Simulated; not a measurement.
## Zinc-blende KH (model structure): properties by level of theory

| level (code) | lattice constant a (Å) | enthalpy of formation (eV/atom) |
|---|---|---|
| LDA | [?] | [?] |
| PBE | 6.210 | -0.136 |
| PBEsol | [?] | -0.141 |
| r²SCAN | 6.200 | [?] |
| HSE06 | 6.200 | -0.155 |

Q: Fill in the missing entries.

A: 
- LDA, lattice constant a (Å): 5.994
- LDA, enthalpy of formation (eV/atom): -0.211
- PBEsol, lattice constant a (Å): 6.126
- r²SCAN, enthalpy of formation (eV/atom): -0.198

Caveats: hybrids on metals are sensitive to the k mesh and can open a false gap, which touches the HSE06 enthalpy of formation through its reference, bcc K. The program's density-functional and Hartree–Fock values are scalar-relativistic unless marked +SOC, with PAW data made under PBE.

The HSE06 run kept the r²SCAN cell unchanged, so its lattice constant is no independent HSE06 value.

Static lattice: no zero-point or thermal effects.

A model structure was made by putting elements into a prototype or built by hand; it is no filed structure, need not be a known phase, and can be a saddle point held by its symmetry.
